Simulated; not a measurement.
Functionals compared on N on monolayer 1H MoS2, one in a 3x3 cell, started at the site 'top S', in the program (plane waves, PAW). The structure was relaxed with PBE; the other rows are single points on it, each with its references at the same level. Cutoff 420 eV (500 eV for r2SCAN). The points keep PBE's geometry, so each functional's own relaxation is left out.

Model: 28-atom slab, 2x2x1 mesh, Fermi-Dirac 0.01 eV, dipole correction, 1 atoms held, the rest relaxed; held to the part of the start's symmetry that mesh and held atoms allow; spin-polarised, ending with about 1.0 μB a cell; orders that need a larger cell were not tried, no spin-orbit, no U, no dispersion correction. At the end it is bonded to S. In PBE it is, or lies within 0.03 eV of, the lowest of the starts that converged. These notes are the PBE run's. RPBE: The program's check for a lower electronic state was not made. r2SCAN: The program's check for a lower electronic state was not made. Adsorption energies are against ½ N2(g). A negative adsorption energy means that the adsorbate is more stable on the surface than in its reference.

```
functional  adsorption energy (eV)  magnetic moment of the cell (μB)  rough cost of the single point
----------  ----------------------  --------------------------------  ------------------------------
PBE                           3.77                              1.00                               –
RPBE                             …                              1.00          roughly 4 core-minutes
r2SCAN                        3.75                              1.00          roughly 8 core-minutes
```

Complete the blanks.


- RPBE, adsorption energy (eV): 3.88

The program is a code for electronic structure.
